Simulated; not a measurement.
Step by step: energy of one form of Ni over another

This concerns the energy of one form of Ni over another. The value is E(A) − E(B), in meV per atom.

A: Ni (diamond, Fd-3m), 2 atoms in the cell; this is a structure built by hand that this text hasn't matched to a measured one; spin state with PBE: parallel moments, net moment 1.6 μB a cell.
```xyz
2
Lattice="0.0000 2.5523 2.5523 2.5523 0.0000 2.5523 2.5523 2.5523 0.0000" Properties=species:S:1:pos:R:3 pbc="T T T"
Ni     3.8285     3.8285     3.8285
Ni     2.5523     2.5523     2.5523
```

B: Ni (fcc, Fm-3m), 1 atom in the cell; spin state with PBE: net moment 0.6 μB a cell.
```
Ni
1.0
    0.00000     1.76031     1.76031
    1.76031     0.00000     1.76031
    1.76031     1.76031     0.00000
Ni
1
Cartesian
  0.00000   0.00000   0.00000
```

The program with PAW potentials; structures come from PBE relaxations, nuclei static, no net charge. The program runs with its default PAW set. Other levels take these structures, unless marked own geometry. A dispersion term (D3(BJ), or D4 for r2SCAN) was computed beside these levels and is taken off wherever the name lacks it. Spin states are those reached from the starting moments, not proven ground states. No phonons were computed, so the higher form may be unstable once its symmetry is let go.

Total energies of the cells in eV, at zero smearing width. They compare only within one column; the weights balance every element.

```
cell             atoms  weight           PBE  r2SCAN (own geometry)
---------------  -----  ------  ------------  ---------------------
A: Ni (diamond)      2      +1  -11677.03677           -11688.04053
B: Ni (fcc)          1      −2   -5839.72160            -5845.29014
```

PBE: (-11677.03677) − 2 × (-5839.72160) = 2.406 eV; dividing by 2 atoms gives 1203 meV/atom.

r2SCAN (own geometry): (-11688.04053) − 2 × (-5845.29014) = 2.540 eV; dividing by 2 atoms gives 1270 meV/atom.
